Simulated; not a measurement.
A run: MoSe2 with a change (electrons 2.0×10^21 cm⁻³); r2SCAN+rVV10 (PAW, without spin-orbit coupling), earlier PAW set.

Input:

Input:
```yaml
crystal:
  lattice:
    - [3.3049164288, 0, 0]
    - [-1.6524582144, 2.8621415847, 0]
    - [0, 0, 13.091409432]
  atoms:
    - { symbol: Mo, position: [0.3333333333, 0.6666666667, 0.25] }
    - { symbol: Mo, position: [0.6666666667, 0.3333333333, 0.75] }
    - { symbol: Se, position: [0.3333333333, 0.6666666667, 0.6234315371] }
    - { symbol: Se, position: [0.6666666667, 0.3333333333, 0.1234315371] }
    - { symbol: Se, position: [0.6666666667, 0.3333333333, 0.3765684629] }
    - { symbol: Se, position: [0.3333333333, 0.6666666667, 0.8765684629] }
basis: { ecutwfc: 500, ecutrho_ratio: 4, xc_grid: 4, fft_grid_basis: typed }
kpoints: { mp_grid: { grid: [16, 16, 4] } }
hamiltonian:
  xc: r2scan
  dispersion: rvv10
  pseudopotentials: { paw: { folder: ./paw }, kind: paw }
total_charge: -0.247667
scf: { occupations: { method: fermi_dirac, width: 0.0259 }, convergence: { dr2_threshold: 0.0000000006 } }
relax: { f_tol: 0.005, max_steps: 30 }
output: { forces: true, stress: true }
checkpoint: { write: state.ck, write_every: 1000 }
```

Output (explanatory and most iteration lines left out):

```
Relaxation: its limit of steps is 30 (relax.max_steps)
Pseudopotential: Mo, paw, valence charge 14
Pseudopotential: Se, paw, valence charge 16
Crystal: 6 atoms, lattice volume = 123.833 Å³
Basis set: ecut = 500 eV, 3119 PW (Γ), exchange–correlation on 100×100×384 points (64 copies of the dense FFT grid, shifted against one another)
Bands: 56, of which v1, the nominal top of the filled ones, is band 46 counted from 1 (45 counted from 0)
Symmetry: 24 space group operations
Space group: P63/mmc (ITA 194), of the structure as read, at distance tolerance 5.0e-5 Å
k-points: 90 of 1024
Functional: x = r2scan, c = r2scan + rvv10(b = 11.95, C = 0.0093); τ floored in thin density (d = 2e-4 eV/Å³)
SCF iter   1: F=—  HF=-31841.910885 eV  |F-HF|=—  |Δ(HF+E_count)|=         —  Δρ=4.72e-2  dr2=3.79e0  dr2_τ=7.49e-2  ethr=3.10e-3  ⟨swp⟩=6.7  Hψ=18157  notcnv=0
SCF iter   2: F=—  HF=-31841.626738 eV  |F-HF|=—  |Δ(HF+E_count)|=   2.84e-1  Δρ=2.79e-2  dr2=1.98e0  dr2_τ=9.03e-2  ethr=3.10e-3  ⟨swp⟩=3.1  Hψ=11398  notcnv=0  defer=180
SCF 1 converged in 10 iterations: F = -31841.077658 eV  dr2 = 9.75e-11
relax step   1: F+E_penalty+E_count = -31841.07765847 eV  Δ(F+E_penalty+E_count) = +0.000e0 eV  max|allowed force component| = 1.260e-1 eV/Å  Δτ_max = 0.0000 Å  (10 SCF iters, accepted)
Crystal: 6 atoms, lattice volume = 123.833 Å³
SCF iter   1: F=—  HF=-31841.076542 eV  |F-HF|=—  |Δ(HF+E_count)|=         —  Δρ=1.85e-3  dr2=2.91e-3  dr2_τ=1.97e-3  ethr=3.33e-6  ⟨swp⟩=2.0  Hψ=15031  notcnv=0  defer=180
SCF iter   2: F=—  HF=-31841.078265 eV  |F-HF|=—  |Δ(HF+E_count)|=   1.72e-3  Δρ=1.14e-3  dr2=1.85e-3  dr2_τ=8.86e-5  ethr=3.15e-6  ⟨swp⟩=2.0  Hψ=9540  notcnv=0  defer=180
SCF 2 converged in 8 iterations: F = -31841.077686 eV  dr2 = 5.90e-11
relax step   2: F+E_penalty+E_count = -31841.07768554 eV  Δ(F+E_penalty+E_count) = -2.708e-5 eV  max|allowed force component| = 1.285e-1 eV/Å  Δτ_max = 0.0163 Å  (8 SCF iters, accepted)
Crystal: 6 atoms, lattice volume = 123.833 Å³
SCF iter   1: F=—  HF=-31841.079336 eV  |F-HF|=—  |Δ(HF+E_count)|=         —  Δρ=9.35e-4  dr2=7.54e-4  dr2_τ=5.17e-4  ethr=8.36e-6  ⟨swp⟩=2.6  Hψ=8912  notcnv=0  defer=180
SCF iter   2: F=—  HF=-31841.079888 eV  |F-HF|=—  |Δ(HF+E_count)|=   5.52e-4  Δρ=5.57e-4  dr2=4.93e-4  dr2_τ=1.60e-5  ethr=8.18e-7  ⟨swp⟩=2.0  Hψ=10530  notcnv=0  defer=180
SCF 3 converged in 7 iterations: F = -31841.079742 eV  dr2 = 2.81e-10
relax step   3: F+E_penalty+E_count = -31841.07974179 eV  Δ(F+E_penalty+E_count) = -2.056e-3 eV  max|allowed force component| = 5.122e-3 eV/Å  Δτ_max = 0.0084 Å  (7 SCF iters, accepted)
Crystal: 6 atoms, lattice volume = 123.833 Å³
SCF iter   1: F=—  HF=-31841.079753 eV  |F-HF|=—  |Δ(HF+E_count)|=         —  Δρ=3.62e-5  dr2=1.13e-6  dr2_τ=7.55e-7  ethr=1.18e-8  ⟨swp⟩=2.0  Hψ=8106  notcnv=0  defer=180
SCF iter   2: F=—  HF=-31841.079745 eV  |F-HF|=—  |Δ(HF+E_count)|=   7.97e-6  Δρ=2.15e-5  dr2=6.83e-7  dr2_τ=2.93e-8  ethr=1.22e-9  ⟨swp⟩=2.0  Hψ=9827  notcnv=0  defer=180
SCF 4 converged in 5 iterations: F = -31841.079745 eV  dr2 = 5.06e-10
relax step   4: F+E_penalty+E_count = -31841.07974514 eV  Δ(F+E_penalty+E_count) = -3.352e-6 eV  max|allowed force component| = 1.321e-4 eV/Å  Δτ_max = 0.0003 Å  (5 SCF iters, accepted)
Crystal: 6 atoms, lattice volume = 123.833 Å³
SCF iter   1: F=—  HF=-31841.079745 eV  |F-HF|=—  |Δ(HF+E_count)|=         —  Δρ=5.71e-7  dr2=5.06e-10  dr2_τ=5.38e-11  ethr=1.00e-12  ⟨swp⟩=2.1  Hψ=18013  notcnv=0  defer=180
SCF iter   2: F=—  HF=-31841.079745 eV  |F-HF|=—  |Δ(HF+E_count)|=  1.24e-10  Δρ=5.25e-7  dr2=6.21e-10  dr2_τ=7.34e-11  ethr=1.00e-12  ⟨swp⟩=4.0  Hψ=17317  notcnv=0
SCF 5 converged in 3 iterations: F = -31841.079745 eV  dr2 = 2.56e-12
SCF converged after 3 iterations
Free energy (F): -31841.079745 eV
Internal energy: -31841.075518 eV  (E = F + TS)
E sigma→0 (E₀):  -31841.077632 eV
Entropy (-TS):   -0.004227 eV (-0.704 meV/atom)
Fermi energy:    12.737821 eV
--- Forces (eV/Å), atoms counted from 1 ---
  atom   1  Mo    -0.00000000    -0.00000000    -0.00000000
  atom   2  Mo    -0.00000000     0.00000000     0.00000000
  atom   3  Se     0.00000000    -0.00000000    -0.00014396
  atom   4  Se     0.00000000     0.00000000    -0.00014396
  atom   5  Se     0.00000000     0.00000000     0.00014396
  atom   6  Se     0.00000000    -0.00000000     0.00014396
--- Stress (GPa, compression-positive) ---
       -0.727687       0.000000       0.000000
       -0.000000      -0.727687       0.000000
        0.000000       0.000000      -0.436117
  P = ⅓ Tr σ = -0.6305 GPa (-6.305 kbar)
--- Relaxed structure (4 steps of the walk, 4 accepted, 0 SCFs on fresh bases) ---
  atoms:
    - { symbol: Mo, position: [0.3333333333333333, 0.6666666666666666, 0.25000000000000006] }
    - { symbol: Mo, position: [0.6666666666666666, 0.3333333333333333, 0.7500000000000001] }
    - { symbol: Se, position: [0.3333333333333333, 0.6666666666666666, 0.6228036926228167] }
    - { symbol: Se, position: [0.6666666666666666, 0.3333333333333333, 0.12280369262281665] }
    - { symbol: Se, position: [0.6666666666666666, 0.3333333333333333, 0.3771963073771834] }
    - { symbol: Se, position: [0.3333333333333333, 0.6666666666666666, 0.8771963073771836] }
```

Carriers are added with a uniform compensating background; total energy and stress of such cells depend on the potential's zero and are not compared; many-body gap narrowing is missing at this level. Whether these cells are dynamically stable was not tested. The cell was made from MoSe₂ in the 2H-MoS2 type structure (space group P6_3/mmc, No. 194; layered, stacked along the Cartesian z axis) by this change: electrons 2.0×10^21 cm⁻³.
